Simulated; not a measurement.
Consider this model of amorphous In₁₂Sn₆Zn₆O₃₆. The frame is taken from the quench, at a set temperature of 300 K (mean kinetic temperature of the stretch 332 K), run with the CHGNet potential and a short-range wall. O atoms were pushed apart under 1.9 Å during the dynamics, to hinder bonds among them. The volume is set by the preparation, not predicted. It is a model cell: composition and starting density were chosen by hand, and all elements were melted together. Levels lie close to the Fermi energy in this frame, and no moments were tried. The stretch lasted under a few ps.

```yaml
crystal:
  lattice:
    - [9.30329, 0.00000, 0.00000]
    - [0.00000, 9.30329, 0.00000]
    - [0.00000, 0.00000, 9.30329]
  atoms:
    - { symbol: In, position: [0.34230, 0.13820, 0.92886] }
    - { symbol: In, position: [0.02673, 0.28093, 0.00728] }
    - { symbol: In, position: [0.98532, 0.46398, 0.68424] }
    - { symbol: In, position: [0.23454, 0.65109, 0.13106] }
    - { symbol: In, position: [0.72776, 0.16083, 0.21140] }
    - { symbol: In, position: [0.02598, 0.93555, 0.20567] }
    - { symbol: In, position: [0.49142, 0.46076, 0.19361] }
    - { symbol: In, position: [0.17889, 0.33148, 0.33611] }
    - { symbol: In, position: [0.67136, 0.39057, 0.87824] }
    - { symbol: In, position: [0.14774, 0.09084, 0.64096] }
    - { symbol: In, position: [0.87995, 0.81319, 0.57407] }
    - { symbol: In, position: [0.84385, 0.17668, 0.53861] }
    - { symbol: Sn, position: [0.87294, 0.68171, 0.98262] }
    - { symbol: Sn, position: [0.52451, 0.78383, 0.94863] }
    - { symbol: Sn, position: [0.71145, 0.05239, 0.85707] }
    - { symbol: Sn, position: [0.35955, 0.02886, 0.25847] }
    - { symbol: Sn, position: [0.51983, 0.94259, 0.54740] }
    - { symbol: Sn, position: [0.18714, 0.77283, 0.75015] }
    - { symbol: Zn, position: [0.85553, 0.48089, 0.30426] }
    - { symbol: Zn, position: [0.52733, 0.29740, 0.48706] }
    - { symbol: Zn, position: [0.32653, 0.46586, 0.82950] }
    - { symbol: Zn, position: [0.65267, 0.56994, 0.58197] }
    - { symbol: Zn, position: [0.63524, 0.78419, 0.26416] }
    - { symbol: Zn, position: [0.33439, 0.61969, 0.49472] }
    - { symbol: O, position: [0.19612, 0.55692, 0.67382] }
    - { symbol: O, position: [0.80170, 0.66035, 0.19852] }
    - { symbol: O, position: [0.53102, 0.43215, 0.69528] }
    - { symbol: O, position: [0.62108, 0.12474, 0.59551] }
    - { symbol: O, position: [0.67607, 0.36336, 0.12223] }
    - { symbol: O, position: [0.16681, 0.13116, 0.17307] }
    - { symbol: O, position: [0.73179, 0.87064, 0.98496] }
    - { symbol: O, position: [0.09827, 0.88058, 0.56628] }
    - { symbol: O, position: [0.73272, 0.31640, 0.39276] }
    - { symbol: O, position: [0.23000, 0.55566, 0.33287] }
    - { symbol: O, position: [0.87865, 0.02663, 0.34949] }
    - { symbol: O, position: [0.57310, 0.98954, 0.30853] }
    - { symbol: O, position: [0.96074, 0.73232, 0.78078] }
    - { symbol: O, position: [0.31982, 0.42691, 0.04674] }
    - { symbol: O, position: [0.87405, 0.01066, 0.70799] }
    - { symbol: O, position: [0.66275, 0.78598, 0.49685] }
    - { symbol: O, position: [0.86543, 0.57544, 0.51635] }
    - { symbol: O, position: [0.17340, 0.27485, 0.83389] }
    - { symbol: O, position: [0.55518, 0.91074, 0.78097] }
    - { symbol: O, position: [0.48246, 0.69429, 0.14517] }
    - { symbol: O, position: [0.94134, 0.47451, 0.92073] }
    - { symbol: O, position: [0.19851, 0.97735, 0.83896] }
    - { symbol: O, position: [0.31756, 0.69320, 0.91211] }
    - { symbol: O, position: [0.36859, 0.78915, 0.62085] }
    - { symbol: O, position: [0.68061, 0.62415, 0.87811] }
    - { symbol: O, position: [0.86218, 0.12168, 0.02727] }
    - { symbol: O, position: [0.00820, 0.36606, 0.21643] }
    - { symbol: O, position: [0.23252, 0.84649, 0.27580] }
    - { symbol: O, position: [0.05660, 0.76941, 0.05517] }
    - { symbol: O, position: [0.54398, 0.20675, 0.90426] }
    - { symbol: O, position: [0.82612, 0.32379, 0.72507] }
    - { symbol: O, position: [0.42717, 0.98056, 0.05297] }
    - { symbol: O, position: [0.34124, 0.06278, 0.48621] }
    - { symbol: O, position: [0.49566, 0.50079, 0.42381] }
    - { symbol: O, position: [0.06641, 0.26392, 0.53477] }
    - { symbol: O, position: [0.40246, 0.24872, 0.29262] }
```

Computed with PBE, scalar-relativistic without spin-orbit coupling (plane waves to 420 eV, PAW). Sampling: the zone centre alone; Fermi-Dirac width 0.02 eV; no spin polarisation. One k-point is coarse where levels lie close to the Fermi energy, as here: forces can move by some tenths of an eV/Å on a denser mesh.

Task: What static pressure (without the ions' kinetic part) does the frame have on this sampling and cutoff?

Result: -0.57 GPa

Task: Give the DFT forces beside those of the CHGNet potential, and the mean absolute difference of the components.

Result: 
```tsv
atom	Fx	Fy	Fz	Fx CHGNet	Fy CHGNet	Fz CHGNet
In1	-2.14	-0.11	-0.22	-1.61	0.02	-0.05
In2	0.12	0.31	0.64	0.08	0.28	0.68
In3	1.03	1.13	0.17	0.82	0.79	0.02
In4	0.43	0.58	0.18	0.26	0.12	0.07
In5	0.09	-0.05	1.03	0.11	-0.09	0.86
In6	0.90	0.73	0.41	0.58	0.63	0.42
In7	-0.17	-0.59	0.80	-0.17	-0.59	0.63
In8	1.53	-0.73	0.12	1.45	-0.51	0.12
In9	0.17	1.24	-0.06	0.18	1.02	0.01
In10	0.99	-1.01	0.78	0.87	-0.84	0.51
In11	0.53	-0.37	0.09	0.54	-0.17	0.06
In12	-0.87	0.39	-0.05	-0.63	0.30	-0.01
Sn13	-1.04	-0.45	-0.26	-0.90	-0.37	-0.22
Sn14	-0.23	-0.70	0.23	-0.21	-0.56	0.32
Sn15	0.65	-0.20	-0.45	0.53	-0.14	-0.40
Sn16	-1.16	0.06	-0.03	-0.89	0.10	0.12
Sn17	-1.28	-0.27	1.15	-1.34	-0.09	0.84
Sn18	-0.58	0.61	-0.29	-0.57	0.57	-0.28
Zn19	-0.52	0.37	0.06	-0.40	0.21	0.09
Zn20	0.20	-0.01	0.49	-0.03	-0.03	0.52
Zn21	0.18	0.03	-0.20	0.17	0.00	-0.28
Zn22	-0.40	-0.42	-0.44	-0.35	-0.44	-0.39
Zn23	1.03	-0.14	0.32	0.66	-0.16	0.23
Zn24	-0.12	0.55	0.49	0.02	0.33	0.37
O25	-0.03	-0.14	0.11	0.05	-0.15	0.19
O26	0.00	0.23	-0.07	-0.03	0.23	-0.16
O27	-0.68	0.38	0.46	-0.56	0.40	0.42
O28	-0.04	0.44	-0.04	0.05	0.21	0.12
O29	0.21	0.29	-1.32	0.30	0.25	-1.15
O30	0.00	-0.67	-0.46	-0.10	-0.59	-0.33
O31	0.06	0.31	1.13	0.11	0.27	0.97
O32	-0.76	-0.36	-0.18	-0.61	-0.37	0.04
O33	0.47	-0.78	0.06	0.49	-0.68	-0.10
O34	-0.64	-0.94	-0.11	-0.70	-0.61	-0.29
O35	-0.07	-0.16	-0.23	-0.14	-0.05	-0.17
O36	0.16	-0.39	0.04	0.31	-0.40	0.19
O37	0.52	-0.48	-0.27	0.46	-0.38	-0.23
O38	-0.17	0.53	-0.37	-0.14	0.51	-0.24
O39	-0.53	0.66	-0.22	-0.49	0.63	-0.10
O40	0.13	-0.43	0.06	0.29	-0.25	0.11
O41	-0.12	0.30	0.36	-0.15	0.30	0.34
O42	0.93	-0.51	-0.20	0.72	-0.43	-0.35
O43	0.06	1.30	-1.18	0.04	1.21	-1.20
O44	0.32	-0.35	0.43	0.32	-0.17	0.28
O45	0.04	0.55	0.63	-0.06	0.53	0.59
O46	0.17	0.49	-1.09	0.01	0.34	-0.63
O47	0.54	-0.03	-0.30	0.44	0.00	-0.24
O48	0.71	-0.99	-1.03	0.70	-0.73	-0.86
O49	-0.81	-0.35	0.29	-0.66	-0.21	0.27
O50	-0.48	0.08	-0.46	-0.43	0.01	-0.45
O51	-1.68	0.69	-0.63	-1.37	0.43	-0.60
O52	0.03	0.53	-0.36	0.00	0.53	-0.43
O53	-0.35	0.27	0.27	-0.14	0.36	0.22
O54	2.27	-0.84	-0.39	1.74	-0.84	-0.40
O55	-0.65	-1.63	-0.37	-0.43	-1.57	-0.34
O56	0.52	-0.81	0.26	0.43	-0.85	0.12
O57	-0.15	-0.02	0.78	-0.15	-0.11	0.64
O58	0.77	0.35	-0.27	0.67	0.52	-0.17
O59	-0.18	0.68	-0.56	-0.30	0.60	-0.39
O60	0.08	0.81	0.27	0.17	0.69	0.09
```
(forces in eV/Å)
Mean absolute difference 0.109 eV/Å against an r.m.s. DFT component of 0.62 eV/Å.
